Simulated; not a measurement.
```yaml
crystal:
  lattice:
    - [2.55945, 0.00000, 0.00000]
    - [-1.27973, 2.21655, 0.00000]
    - [0.00000, 0.00000, 31.50589]
  atoms:
    - { symbol: B, position: [0.00000, 0.00000, 0.99996] }
    - { symbol: N, position: [0.00000, 0.00000, 0.05019] }
    - { symbol: B, position: [0.66667, 0.33333, 0.06687] }
    - { symbol: N, position: [0.66667, 0.33333, 0.11669] }
    - { symbol: B, position: [0.33333, 0.66667, 0.13328] }
    - { symbol: N, position: [0.33333, 0.66667, 0.18312] }
    - { symbol: B, position: [0.00000, 0.00000, 0.19984] }
    - { symbol: N, position: [0.00000, 0.00000, 0.25008] }
    - { symbol: B, position: [0.33333, 0.66667, 0.26675] }
    - { symbol: N, position: [0.33333, 0.66667, 0.31656] }
    - { symbol: B, position: [0.66667, 0.33333, 0.33329] }
    - { symbol: N, position: [0.66667, 0.33333, 0.38352] }
    - { symbol: B, position: [0.33333, 0.66667, 0.40020] }
    - { symbol: N, position: [0.33333, 0.66667, 0.45002] }
    - { symbol: B, position: [0.00000, 0.00000, 0.46661] }
    - { symbol: N, position: [0.00000, 0.00000, 0.51645] }
    - { symbol: B, position: [0.66667, 0.33333, 0.53318] }
    - { symbol: N, position: [0.66667, 0.33333, 0.58341] }
    - { symbol: B, position: [0.00000, 0.00000, 0.60009] }
    - { symbol: N, position: [0.00000, 0.00000, 0.64989] }
    - { symbol: B, position: [0.33333, 0.66667, 0.66662] }
    - { symbol: N, position: [0.33333, 0.66667, 0.71686] }
    - { symbol: B, position: [0.00000, 0.00000, 0.73354] }
    - { symbol: N, position: [0.00000, 0.00000, 0.78335] }
    - { symbol: B, position: [0.66667, 0.33333, 0.79995] }
    - { symbol: N, position: [0.66667, 0.33333, 0.84978] }
    - { symbol: B, position: [0.33333, 0.66667, 0.86651] }
    - { symbol: N, position: [0.33333, 0.66667, 0.91675] }
    - { symbol: B, position: [0.66667, 0.33333, 0.93342] }
    - { symbol: N, position: [0.66667, 0.33333, 0.98322] }
```

Method: PBE (plane waves to 420 eV, PAW). No spin–orbit coupling; PBE gaps are too small against experiment. Its k-point mesh 9×9×1, Fermi–Dirac width 0.01 eV.

Problem. Which polytype is this, and how does it compare with the cubic form?

Solution. BN 15R (hcchc), stacking ACBABCBACABACBC, hexagonality 40 %, space group R3m (a stacking that need not occur in nature); +5.6 meV/atom against 3C, layer spacing over a = 0.8206 (ideal 0.8165).
